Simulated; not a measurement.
# Smallest direct gap on the k points sampled of zinc-blende InN (metastable phase) at several levels of theory

No measured value is used here.

| level (code) | value (eV) | cell (Å³/atom) |
|---|---|---|
| B3LYP (VWN-RPA form) | 0.67 | 16.01 |
| HSE06+SOC | 0.51 | 15.44 |
| PBE0 | 1.06 | 15.46 |
| r²SCAN0 | 1.28 | 15.44 |
| Hartree–Fock | 7.02 | 15.53 |

Computed values are for a static lattice. Levels without +SOC have no spin–orbit coupling; where heavier elements are present it shifts gaps, mostly down, and can invert bands.  Values are at the level's own equilibrium cell; HSE06+SOC at a fixed cell, not relaxed at this level and not confirmed as the measured one; r²SCAN0 at a fixed cell, not relaxed at this level and not confirmed as the measured one. Cutoffs and k meshes differ between the levels. The program's density-functional and Hartree–Fock values are scalar-relativistic unless marked +SOC, with PAW data made under PBE.

The program is a quantum-chemistry and plane-wave code.
